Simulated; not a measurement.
Base system: LiNbO$_{3}$ (space group R3c, No. 161).

```yaml
crystal:
  lattice:
    - [2.59494, 1.49819, 4.67151]
    - [-2.59494, 1.49819, 4.67151]
    - [0.00000, -2.99637, 4.67151]
  atoms:
    - { symbol: Li, position: [0.28074, 0.28074, 0.28074] }
    - { symbol: Li, position: [0.78074, 0.78074, 0.78074] }
    - { symbol: Nb, position: [0.99950, 0.99950, 0.99950] }
    - { symbol: Nb, position: [0.49950, 0.49950, 0.49950] }
    - { symbol: O, position: [0.10960, 0.35709, 0.72016] }
    - { symbol: O, position: [0.72016, 0.10960, 0.35709] }
    - { symbol: O, position: [0.35709, 0.72016, 0.10960] }
    - { symbol: O, position: [0.22016, 0.85709, 0.60960] }
    - { symbol: O, position: [0.85709, 0.60960, 0.22016] }
    - { symbol: O, position: [0.60960, 0.22016, 0.85709] }
```

Cartesian axes are those of the cell as printed.

Calculations: PBE, PAW, 420 eV (without spin-orbit coupling).

Before the change:

The pressure is 0.1 kbar and the smallest direct gap is 3.59 eV.

Now apply this change: the cell is stretched by 0.75 % along x with no lateral relaxation, atoms relaxed at fixed cell.

Question: What does the calculation give for the pressure, energy relative to the base, smallest direct gap and largest internal atomic displacement after the change?

Answer: The pressure (mean of the normal stresses, compression positive) drops by 7.2 kbar to -7.1 kbar; the energy rises by 0.3 meV/atom; the smallest direct gap falls by 0.033 eV (3.59 eV → 3.55 eV); the largest internal atomic displacement comes out as 0.014 Å.

The cells carry an imposed strain or load. Stability against distortions was not tested.
